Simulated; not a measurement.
Start from GeSe in the GeS type structure (space group Pnma, No. 62; a = 10.961 Å, b = 3.876 Å, c = 4.432 Å; layered, stacked along the Cartesian x axis).

Calculations: PBE-D3(BJ), PAW, 420 eV (no spin-orbit coupling).

Before the change:

The band gap is 0.73 eV and the volume per atom comes out as 23.54 Å³.

One thing is altered: the layers are restacked (one layer a cell, next layer not shifted, start Pmn2_1; a/√3 is a third of the long diagonal of a hexagonal layer's cell, and shifts in brackets are in units of the in-plane vectors) and relaxed.

Starting cell:

```yaml
crystal:
  lattice:
    - [-3.87567, 0.00000, 0.00000]
    - [0.00000, -4.43211, 0.00000]
    - [0.00000, 0.00000, 5.48071]
  atoms:
    - { symbol: Ge, position: [0.75000, 0.88611, 0.00000] }
    - { symbol: Se, position: [0.25000, 0.49850, 0.04451] }
    - { symbol: Se, position: [0.75000, 0.99850, 0.46254] }
    - { symbol: Ge, position: [0.25000, 0.38611, 0.50706] }
```

### Question
How does this affect the band gap?

### Answer
The band gap falls by 0.17 eV to 0.56 eV.

### Question
Estimate the effect on the energy relative to the base.

### Answer
The energy rises by 9 meV/atom.

### Question
Estimate the effect on the gap character.

### Answer
The gap character (in this cell's own zone, which can be folded) comes out as indirect, Γ–Z (78 % along) → S.

### Question
Estimate the effect on the volume per atom.

### Answer
The volume per atom goes up by 0.63 Å³ (23.54 Å³ → 24.17 Å³).

No phonon test of stability was made. The program warned that a D3 coordination switch lies within reach, so dispersion energies are less smooth here. Labels are those of the standard path for the cell's own space group. For the restacked crystal this takes the axes in another order than the starting cell: Γ–Z runs within the layers, and the stacking direction is the second axis (Γ–Y).
